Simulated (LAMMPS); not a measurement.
Symmetric tilt boundaries about [001] in Cu (fcc) at 0 K, each the lowest of many starting structures.

All values are model results, not measurements: machine-learned potential (static), pair style snap, file Cu_Zuo_JPCA2020.quadratic.snap, run in LAMMPS.

```
rotation (°)      energy   Σ  excess volume  plane
------------  ----------  --  -------------  -----
22.6          0.893 J/m²  13         0.23 Å  (510)
28.1          0.917 J/m²  17         0.25 Å  (410)
36.9          0.891 J/m²   5         0.30 Å  (310)
53.1          0.920 J/m²   5         0.29 Å  (210)
67.4          0.781 J/m²  13         0.29 Å  (320)
73.7          0.677 J/m²  25         0.23 Å  (430)
```
